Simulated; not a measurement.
# Pressure series in Mg2Si

Base system: Mg2Si (space group Fm-3m, No. 225; a = 6.338 Å).

Cell and atoms are relaxed at each pressure.

All numbers come from r2SCAN, without spin-orbit coupling.

**Question.** Only one of these keeps a band gap. Which?
A) pressure 100 GPa
B) pressure −1 GPa
C) pressure 50 GPa

**Answer.** B, pressure −1 GPa. Computed: pressure 50 GPa: zero; pressure −1 GPa: 0.47 eV; pressure 100 GPa: zero

A case with no gap was solved on a k-mesh chosen for an insulator, which is coarse for it. Load acts through the strain it causes; cell and atoms are relaxed under it. Stability against distortions was not tested. Competing high-pressure phases were not computed. The final runs are not spin-polarised. A zero or small gap of Mg2Si under pressure 50 GPa can be the functional's error rather than a property of the material.
